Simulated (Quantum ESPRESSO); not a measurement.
## σyy against uniaxial strain in rock-salt MgS (space group 225): C12 (Quantum ESPRESSO, PBE)

```
CELL_PARAMETERS angstrom
      0.00000     2.61563     2.61563
      2.57639     0.00000     2.61563
      2.57639     2.61563     0.00000
ATOMIC_POSITIONS crystal
  Mg 0.00000 0.00000 0.00000
  S  0.50000 0.50000 0.50000
```

Computed with PBE, PSlibrary PAW (PBE) pseudopotentials (plane waves; Quantum ESPRESSO). Settings: ecutwfc = 143 Ry; ecutrho = 858 Ry; occupations = smearing; smearing = fermi-dirac; degauss = 0.000734986 Ry; potentials = {Mg: Mg.pbe-spn-kjpaw_psl.1.0.0.UPF, S: S.pbe-n-kjpaw_psl.1.0.0.UPF}; K_POINTS = automatic 12 12 12 0 0 0; conv_thr = 1e-10 Ry; mixing_beta = 0.3. The cell above is the first row's. The rows stretch one cube axis (x) by the strain ε and hold the other two. Stress is positive in tension. In all rows fractional positions and the k mesh are held.

| ε (%) | σyy (GPa) |
|---|---|
| -1.5 | -0.595 |
| -1.0 | -0.377 |
| -0.5 | -0.164 |
| 0.0 | 0.046 |
| 0.5 | 0.250 |
| 1.0 | 0.450 |
| 1.5 | 0.646 |
| 2.0 | ? |

Q: Using a parabola, estimate the missing σyy at ε = 2.0 from the other rows, showing the fit.

A: Least squares gives σyy = 0.0455 + 0.41364·ε - 0.00890·ε². Residuals (row less fit): 0.0000, 0.0000, -0.0005, 0.0005, -0.0001, -0.0002, 0.0001; standard error 0.0004 (degrees of freedom: 4). The slope at ε = 0, 0.41364 GPa per cent, gives C12 ≈ 100 × 0.41364 = 41 GPa, for the static lattice. At the withheld row, σyy = 0.0455 + 0.41364 × 2.0 - 0.00890 × 2.0² = 0.8372 GPa. The calculation gives 0.838 GPa, 0.0008 GPa above the prediction (0.1 % of the range of σyy in the table). The row lies outside the fitted rows, so this is an extrapolation. From the scatter of the fitted rows alone, a prediction at this place has a standard error of 0.0007 GPa, so the miss is 1.2 times that.

Carrying the step between the two nearest rows on in a straight line would have given 0.842, off by 0.004; series whose last step already gives the withheld value aren't shown. The reference cell has the volume at which an earlier scan in this program and functional put its minimum by a fit. The runs keep the symmetry of the cell, so they don't test it for distortions. The unstrained cell stands at a pressure of -0.05 GPa, and the constants belong to that pressure. By symmetry this strain leaves no force on the atoms; the largest in the rows is 0.000 eV/Å. Cutoffs and mesh are single choices, not tested for convergence of this quantity. Series with a scatter that would blur these digits, or in which a gap closes, are not shown. Strain series were run only where this level's volume lies within 10 % of a first guess from the measured size.
